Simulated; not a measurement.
# Response to strain in NaI

The parent structure is NaI in the rock salt structure (space group Fm-3m, No. 225; a = 6.402 Å). Axes: x, y, z lie along the cube axes.

Strains are applied to the cell and any free atomic positions relax; under biaxial strain the out-of-plane vector relaxes too.

Calculations: PBEsol, spin-orbit coupling left out.

Notes on the quantities. in-plane stress: mean in-plane stress (compression positive).

```csv
change,ratio −ε⊥/ε∥,in-plane stress
"biaxial strain −2.50 %, plane normal [001], relaxed out of plane",0.45,+1.2 GPa
"biaxial strain −2.00 %, plane normal [001], relaxed out of plane",0.45,+0.9 GPa
"biaxial strain −1.50 %, plane normal [001], relaxed out of plane",0.45,+0.7 GPa
"biaxial strain −1.00 %, plane normal [001], relaxed out of plane",0.45,+0.4 GPa
"biaxial strain +0.50 %, plane normal [001], relaxed out of plane",–,-0.2 GPa
"biaxial strain +1.00 %, plane normal [001], relaxed out of plane",0.39,-0.4 GPa
"biaxial strain +1.50 %, plane normal [001], relaxed out of plane",0.40,-0.5 GPa
"biaxial strain +2.00 %, plane normal [001], relaxed out of plane",0.40,-0.7 GPa
"biaxial strain +2.50 %, plane normal [001], relaxed out of plane",0.40,-0.8 GPa
```

No phonon test of stability was made.
